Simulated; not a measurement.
# (Ga,In)N alloys, wurtzite start, 16-atom cells

Cells and atoms relaxed. Order is of the mixed sites (0 random, negative unlike neighbours favoured); cells of high symmetry are ordered arrangements. Sheared cells and those that changed their type are left out. Enthalpies are against end members in the wurtzite type.

Method: PBE (plane waves to 420 eV, PAW). No spin–orbit coupling; PBE gaps are too small against experiment.

```csv
site fractions,space group,order in the first shell,volume (Å³/atom),mixing enthalpy (meV a site of the first mixed sublattice),PBE gap (eV)
"(1) Ga 0.500, In 0.500",P1,-0.17,13.78,___,0.40
"(2) Ga 0.500, In 0.500",Pna2_1,-0.33,13.74,33,0.51
"(3) Ga 0.625, In 0.375",P1,-0.07,13.22,57,0.74
"(4) Ga 0.625, In 0.375",P1,-0.07,13.22,57,0.74
"(5) Ga 0.625, In 0.375",P1,-0.24,13.22,49,0.74
"(6) Ga 0.625, In 0.375",P1,-0.24,13.22,49,0.74
"(7) Ga 0.750, In 0.250",Pmc2_1,-0.11,12.72,45,1.02
```

Question: Some entries are withheld; supply them.

Answer: 
- (1) Ga 0.500, In 0.500, mixing enthalpy (meV a site of the first mixed sublattice): 75
